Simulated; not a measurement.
Amorphous zirconia (Zr$_{16}$O$_{32}$), 48 atoms at 5.35 g/cm³, one PBE-relaxed geometry, zone centre. Methods: PBE, scalar-relativistic without spin-orbit coupling; HSE06, scalar-relativistic without spin-orbit coupling. Plane waves to 420 eV (r2SCAN 500 eV); exact exchange is cut at the cell's faces. At PBE the levels at the filled edge of the gap are localised (band-tail or defect states). All rungs ran without spin polarisation.

The cell was made by melting and quenching with the CHGNet potential and then relaxed with DFT. O atoms were pushed apart under 1.9 Å during the dynamics, to hinder bonds among them. It is the lowest in DFT energy of 2 quenches. It is a model cell: composition and starting density were chosen by hand, and all elements were melted together. No dispersion term was used. Its density started from a set value of 4.99 and ended at 5.35 g/cm³. Cooling (nominally 480 K/ps over its main leg) ran many orders faster than in experiment, which tends to leave more defects and strain. A cell of this size samples the disorder only roughly. The volume was free in the relaxation, at fixed shape. Stress components on the final sampling reach 3.7 GPa.

The relaxation ran on one k-point at (1/4, 1/4, 1/4). At PBE the level gap is 3.63 eV on a 2×2×2 Γ-centred mesh, and the spacing at the zone centre alone 3.72 eV.

### Question
What zone-centre spacing does HSE06 give, roughly?

### Answer
5.28 eV (+1.56 eV against PBE).

The highest filled and the lowest empty state spread over these numbers of atoms (participation numbers): PBE: 9.4 and 18.1; HSE06: 9.0 and 19.0.
